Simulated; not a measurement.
CdS under load (space group P6_3mc), PBEsol with spin-orbit coupling, rigid bands. Condition of this run: uniaxial stress zz = 2 GPa (compression positive) (the target of the relaxation). Band gap 1.11 eV, N_c = 1.20e18 cm⁻³ and N_v = 2.77e19 cm⁻³ at 300 K, conductivity masses along x (a = (4.17, 0.00, 0.00) Å; b = (-2.08, 3.61, 0.00) Å; c = (0.00, 0.00, 6.49) Å) of 0.136 mₑ (electrons) and 1.50 mₑ (holes). Take k_BT = 0.02585 eV.

Find the intrinsic carrier density and the intrinsic Fermi level.

n_i = √(N_c N_v) exp(−E_g/2k_BT) = 5.77e18 × exp(−21.47) = 2.7e9 cm⁻³. The level lies (k_BT/2) ln(N_v/N_c) = 41 meV from mid-gap (positive towards the conduction band). Each 0.1 eV added to the gap lowers n_i by a factor of 6.9.

A film of it is 3 nm thick, with its normal along the direction named. Estimate the confinement energies in an infinite well.

ħ²π²/(2m t²) = 0.376 eV·nm²/(m/mₑ × t²) gives 307 meV for electrons and 27.9 meV for holes, so the gap would widen to about 1.45 eV. Finite barriers and nonparabolic bands lower this, and with several valleys or bands the heaviest mass along the normal sets the lowest level, not this average.

What thermal injection velocity √(2k_BT/πm) limits a ballistic channel along the direction named?

1.46e7 cm/s for electrons and 4.39e6 cm/s for holes, a ratio of √(m_h/m_e) = 3.32, for dilute carriers.

Rigid bands with the computed gap, which PBEsol puts far too low for CdS, so the real intrinsic density is many orders of magnitude smaller; masses take one relaxation time for all states.
